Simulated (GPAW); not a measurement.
Worked example: zone-centre phonon calculation of CdTe (F-43m, 2 atoms in the cell) in GPAW.

Computed with PBE, GPAW PAW datasets PBE (gpaw-data 1.0.1) (plane waves; GPAW).

```yaml
crystal:
  lattice:
    - [0.00000, 3.24972, 3.24972]
    - [3.24972, 0.00000, 3.24972]
    - [3.24972, 3.24972, 0.00000]
  atoms:
    - { symbol: Cd, position: [0.00000, 0.00000, 0.00000] }
    - { symbol: Te, position: [0.25000, 0.25000, 0.25000] }
```

Reference input (self-consistent single point, DFT PBE, plane waves, GPAW PAW datasets PBE (gpaw-data 1.0.1)): mode = pw; ecut = 550 eV; xc = PBE; kpts = 6 6 6; mesh shift (steps) = 0 0 0; occupations.name = fermi-dirac; occupations.width = 0.05 eV; nbands = -4; convergence.density = 1e-05 e/electron; convergence.bands = -2; symmetry.symmorphic = false; symmetry.tolerance = 0.0005. This run's input differs from it in these lines:

```diff
@@ -2,2 +2,3 @@
 from ase.units import GPa
+from ase.vibrations import Vibrations
 from gpaw import GPAW
@@ -12,9 +13,9 @@
 
-calc = GPAW(mode={'name': 'pw', 'ecut': 550},
+calc = GPAW(mode={'name': 'pw', 'ecut': 470},
             xc='PBE',
             kpts={'size': (6, 6, 6), 'gamma': True},
-            occupations={'name': 'fermi-dirac', 'width': 0.05},
+            occupations={'name': 'fermi-dirac', 'width': 0.0},
             nbands=-4,
             convergence={'density': 1e-05, 'bands': -2},
-            symmetry={'symmorphic': False, 'tolerance': 0.0005},
+            symmetry={'point_group': False},
             maxiter=100)
@@ -31 +32,6 @@
 
+vib = Vibrations(atoms, delta=0.02)
+vib.run()
+vib.summary()
+frequencies = vib.get_frequencies()
+
```

Output (repeated stretches shortened):

```
     iter     time        total  log10-change:
                         energy   eigst   dens
iter:   1 --:--:--    -5.248048   +0.27
iter:   2 --:--:--    -5.207189   -0.89  -1.26
iter:   3 --:--:--    -5.047392   -1.19  -1.29
iter:   4 --:--:--    -5.047115   -2.52  -1.64
iter:   5 --:--:--    -5.056952   -2.03  -1.67
iter:   6 --:--:--    -5.036098   -2.89  -2.23
iter:   7 --:--:--    -5.035150   -3.99  -2.63
iter:   8 --:--:--    -5.034102c  -3.45  -2.72
iter:   9 --:--:--    -5.034206c  -4.74  -3.27
iter:  10 --:--:--    -5.034073c  -4.18  -3.23
iter:  11 --:--:--    -5.034042c  -6.15  -3.53
iter:  12 --:--:--    -5.034030c  -5.40  -3.87
iter:  13 --:--:--    -5.034030c  -7.02  -4.20
iter:  14 --:--:--    -5.034029c  -6.35  -4.23
iter:  15 --:--:--    -5.034029c  -7.43c -4.67
iter:  16 --:--:--    -5.034029c  -8.81c -4.88
iter:  17 --:--:--    -5.034029c  -9.84c -5.01c
Converged after 17 iterations.

Dipole moment: (-4.482681, -4.482681, -4.482681) |e|*Ang

Energy contributions relative to reference atoms: (reference = -336963.801770)

Kinetic:        +19.036132
Potential:      -17.473608
External:        +0.000000
XC:              -6.878315
Entropy (-ST):   +0.000000
Local:           +0.281762
SIC:             +0.000000
--------------------------
Free energy:     -5.034029
Extrapolated:    -5.034029

Showing only first 2 kpts
 Kpt  Band  Eigenvalues  Occupancy
  0     7      3.64683    2.00000
  0     8      3.64683    2.00000
  0     9      4.39015    0.00000
  0    10      8.24839    0.00000

  1     7      3.42094    2.00000
  1     8      3.42094    2.00000
  1     9      5.47878    0.00000
  1    10      8.36532    0.00000

Fermi level: 4.01849

Gap: 0.743 eV
Transition (v -> c):
   [... lines left out ...]
Atomic positions and initial magnetic moments
Free energy:     -5.033140
Fermi level: 4.02630
Gap: 0.728 eV
Atomic positions and initial magnetic moments
Free energy:     -5.033139
Fermi level: 4.02630
Gap: 0.728 eV
Atomic positions and initial magnetic moments
Free energy:     -5.033140
   [... lines left out ...]
No difference between direct/indirect transitions

Forces in eV/Ang:
  0 Cd   -0.00000   -0.00000    0.08922
  1 Te    0.00001    0.00001   -0.08897

---------------------
  #    meV     cm^-1
---------------------
  0    1.2i      9.4i
  1    1.0i      8.5i
  2    0.7i      6.0i
  3   17.6     142.2
  4   17.7     142.5
  5   17.7     142.6
---------------------
Zero-point energy: 0.026 eV
```

The SCF run of the undisplaced cell converged in 17 iterations; each displaced cell then has its own. GPAW prints stress with tension positive. 

Summary of the result:
* **Zone-centre frequencies (cm⁻¹; negative means imaginary)**: -9, -8, -6, 142, 142, 143. The first three are the acoustic modes, which should be zero here: their small imaginary values are numerical noise, not an instability. The other three are the optical modes without LO–TO splitting, which these displacements in one cell don't give.

At such cutoffs GPAW's stress carries a finite-basis (Pulay) error, which enters relaxed cells too; its log prints stress with tension positive.

The starting cell has typed, rounded lattice constants, without a prior relaxation at this level. Its lattice was rescaled by up to half a per cent. Spin-orbit coupling is off. The log's line on a gap gives a spacing of levels on this mesh, which the program prints for metals too.

Cost on one core of a shared machine: roughly 7 min.
